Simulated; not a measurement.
The work function (top / bottom face where they differ) in a series of structures.

Cell A: a slab of W (bcc, Im-3m) cut along (110), 9 atoms, oblique cell of 3.18 × 2.76 Å (7.2 Å²), symmetry Cmmm, 17.9 Å thick under 16 Å of vacuum, in-plane vectors held at the crystal's; planes from bottom to top: W × 9; all atoms within 0.5 Å of the crystal's sites, so no reconstruction; spin state with PBE: run without spin, k-point mesh 18×20×1.
```xyz
9
Lattice="3.1837 0.0000 0.0000 1.5919 2.2512 0.0000 0.0000 0.0000 34.0097" Properties=species:S:1:pos:R:3 pbc="T T T"
W      0.0000     0.0000     8.0750
W      1.5919     0.0000    10.2441
W      0.0000     0.0000    12.5042
W      1.5919     0.0000    14.7541
W      0.0000     0.0000    17.0049
W      1.5919     0.0000    19.2556
W      0.0000     0.0000    21.5055
W      1.5919     0.0000    23.7657
W      0.0000     0.0000    25.9347
```

Cell B: a slab of Pt (fcc, Fm-3m) cut along (111), 9 atoms, hexagonal cell of 2.81 Å (6.8 Å²), symmetry P-3m1, 18.3 Å thick under 16 Å of vacuum, in-plane vectors held at the crystal's; planes from bottom to top: Pt × 9; all atoms within 0.5 Å of the crystal's sites, so no reconstruction; spin state with PBE: run without spin, k-point mesh 19×19×1.
```yaml
crystal:
  lattice:
    - [2.80863, 0.00000, 0.00000]
    - [1.40432, 2.43235, 0.00000]
    - [0.00000, 0.00000, 34.34590]
  atoms:
    - { symbol: Pt, position: [0.33333, 0.33333, 0.23305] }
    - { symbol: Pt, position: [0.66667, 0.66667, 0.30028] }
    - { symbol: Pt, position: [0.00000, 0.00000, 0.36667] }
    - { symbol: Pt, position: [0.33333, 0.33333, 0.43322] }
    - { symbol: Pt, position: [0.66667, 0.66667, 0.50000] }
    - { symbol: Pt, position: [0.00000, 0.00000, 0.56678] }
    - { symbol: Pt, position: [0.33333, 0.33333, 0.63333] }
    - { symbol: Pt, position: [0.66667, 0.66667, 0.69972] }
    - { symbol: Pt, position: [0.00000, 0.00000, 0.76695] }
```

Plane-wave PAW calculations with the program, its default PAW set, cutoff 420 eV, 500 eV for r2SCAN. The structures are at rest with PBE, within the held lattices; other levels are single points on them. Neutral cells; Fermi-Dirac smearing of at most 0.10 eV in the solids, energies taken to zero width. The lattices are those relaxed with PBE, so at other levels the solids can be strained, which adds to the spread. Cells are local rest points, mostly with their start's symmetry. Spin-orbit coupling is left out. Values are for these cell sizes. A dispersion term ran beside these levels; it doesn't touch the electrons. Vacuum level less Fermi level; the slabs are metallic.

Q: Predict the work function (top / bottom face where they differ) (eV) of each cell with r2SCAN.

A: 
```csv
cell,r2SCAN
A,4.86
B,5.74
```

With r2SCAN the top face's value of B exceeds that of A by 0.88 eV.

Q: Does the picture change with the functional?

A: 
```json
[
 {"system": "A", "PBE": "4.79"},
 {"system": "B", "PBE": "5.68"}
]
```

With PBE the top face's value of B exceeds that of A by 0.89 eV.
